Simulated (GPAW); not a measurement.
```yaml
crystal:
  lattice:
    - [4.72900, 0.00000, 0.00000]
    - [0.00000, 4.72900, 0.00000]
    - [0.00000, 0.00000, 4.72900]
  atoms:
    - { symbol: Si, position: [0.84000, 0.84000, 0.84000] }
    - { symbol: Si, position: [0.66000, 0.16000, 0.34000] }
    - { symbol: Si, position: [0.34000, 0.66000, 0.16000] }
    - { symbol: Si, position: [0.16000, 0.34000, 0.66000] }
    - { symbol: Os, position: [0.14000, 0.14000, 0.14000] }
    - { symbol: Os, position: [0.36000, 0.86000, 0.64000] }
    - { symbol: Os, position: [0.64000, 0.36000, 0.86000] }
    - { symbol: Os, position: [0.86000, 0.64000, 0.36000] }
```

Method: LDA (Perdew-Wang 92), GPAW PAW datasets LDA (gpaw-data 1.0.1) (plane waves; GPAW 25.7.0).

The set-up and first iterations of a GPAW log for SiOs (P2_13, 8 atoms in the cell):

```
Input parameters:
  convergence: {bands: -2,
                density: 1e-05,
                energy: 1e-05}
  kpts: [5 5 5]
  maxiter: 100
  mode: {ecut: 550,
         name: pw}
  nbands: -12
  occupations: {name: fermi-dirac,
                width: 0.1}
  symmetry: {symmorphic: False,
             tolerance: 0.0005}

species:
  Si:
    name: Silicon
    Z: 14.0
    valence: 4
    core: 10
    charge: 0.0
    file: Si.LDA.gz

    # Using partial waves for Si as LCAO basis

  Os:
    name: Osmium
    Z: 76.0
    valence: 14
    core: 62
    charge: 0.0
    file: Os.LDA.gz

    # Using partial waves for Os as LCAO basis

Reference energy: -1906063.458533  # eV

Spin-paired calculation

Convergence criteria:
 Maximum [total energy] change in last 3 cyles: 1e-05 eV / valence electron
 Maximum integral of absolute [dens]ity change: 1e-05 electrons / valence electron
 Maximum integral of absolute [eigenst]ate change: 4e-08 eV^2 / valence electron
   [... lines left out ...]

Hamiltonian:
  XC and Coulomb potentials evaluated on a 56*56*56 grid
  External potential:
    NoExternalPotential

Number of atoms: 8
Number of atomic orbitals: 64
Number of bands in calculation: 48
Number of valence electrons: 72
Bands to converge: 46

Density initialized from atomic densities
  48 bands from LCAO basis set

Atomic positions and initial magnetic moments

Positions:
   0 Si     3.972360    3.972360    3.972360    ( 0.0000,  0.0000,  0.0000)
   1 Si     3.121140    0.756640    1.607860    ( 0.0000,  0.0000,  0.0000)
   2 Si     1.607860    3.121140    0.756640    ( 0.0000,  0.0000,  0.0000)
   3 Si     0.756640    1.607860    3.121140    ( 0.0000,  0.0000,  0.0000)
   4 Os     0.662060    0.662060    0.662060    ( 0.0000,  0.0000,  0.0000)
   5 Os     1.702440    4.066940    3.026560    ( 0.0000,  0.0000,  0.0000)
   6 Os     3.026560    1.702440    4.066940    ( 0.0000,  0.0000,  0.0000)
   7 Os     4.066940    3.026560    1.702440    ( 0.0000,  0.0000,  0.0000)

Unit cell:
           periodic     x           y           z      points  spacing
  1. axis:    yes    4.729000    0.000000    0.000000    28     0.1689
  2. axis:    yes    0.000000    4.729000    0.000000    28     0.1689
  3. axis:    yes    0.000000    0.000000    4.729000    28     0.1689

  Lengths:   4.729000   4.729000   4.729000
  Angles:   90.000000  90.000000  90.000000

Effective grid spacing dv^(1/3) = 0.1689
     iter     time        total  log10-change:
                         energy   eigst   dens
iter:   1 --:--:--   -77.298276   +0.80
iter:   2 --:--:--   -77.710637   +0.08  -1.26
iter:   3 --:--:--   -77.557637   -0.62  -1.26
iter:   4 --:--:--   -77.390115   -1.21  -1.35
iter:   5 --:--:--   -77.358392   -1.83  -1.96
iter:   6 --:--:--   -77.378964   -1.83  -2.03
iter:   7 --:--:--   -77.357158   -2.40  -2.24
iter:   8 --:--:--   -77.360417   -2.73  -2.37
iter:   9 --:--:--   -77.355724   -3.09  -2.47
iter:  10 --:--:--   -77.355906   -3.16  -2.65
iter:  11 --:--:--   -77.356097c  -3.51  -3.23
iter:  12 --:--:--   -77.355976c  -3.82  -3.59
iter:  13 --:--:--   -77.355946c  -4.10  -3.67
iter:  14 --:--:--   -77.356034c  -4.20  -3.70
iter:  15 --:--:--   -77.355983c  -4.41  -3.78
```

Task: Will this run converge, and how will it end?

Result: The run ended unconverged after 100 iterations. It gives no final result for the task that was set. The log goes on:

```
   [... 6 lines left out ...]
iter:  22 --:--:--   -77.355960c  -4.60  -4.65
iter:  23 --:--:--   -77.355963c  -5.22  -4.74
iter:  24 --:--:--   -77.355962c  -5.24  -4.87
   [... lines left out ...]
iter:  99 --:--:--   -77.355965c  -7.26  -14.24c
iter: 100 --:--:--   -77.355965c  -7.26  -14.23c

Did not converge!

Here are some tips:

1) Make sure the geometry and spin-state is physically sound.
2) Use less aggressive density mixing.
3) Solve the eigenvalue problem more accurately at each scf-step.
4) Use a smoother distribution function for the occupation numbers.
5) Try adding more empty states.
6) Use enough k-points.
7) Don't let your structure optimization algorithm take too large steps.
8) Solve the Poisson equation more accurately.
9) Better initial guess for the wave functions.

See details here:

    https://gpaw.readthedocs.io/documentation/convergence.html
Traceback (most recent call last):
   [... frames left out ...]
gpaw.KohnShamConvergenceError: Did not converge!  See text output for help.
```

The starting cell comes from a database of published, mostly measured structures (it also holds non-ambient and calculated ones), without a prior relaxation at this level. Spin-orbit coupling is off.

The run was DFT LDA (Perdew-Wang 92), plane waves, GPAW PAW datasets LDA (gpaw-data 1.0.1). Main settings of its input:

mode: pw
ecut: 550 eV
xc: LDA
kpts: 5 5 5
mesh shift (steps): 0 0 0
occupations.name: fermi-dirac
occupations.width: 0.1 eV
nbands: -12
convergence.density: 1e-05 e/electron
convergence.energy: 1e-05 eV/electron
convergence.bands: -2
symmetry.symmorphic: false
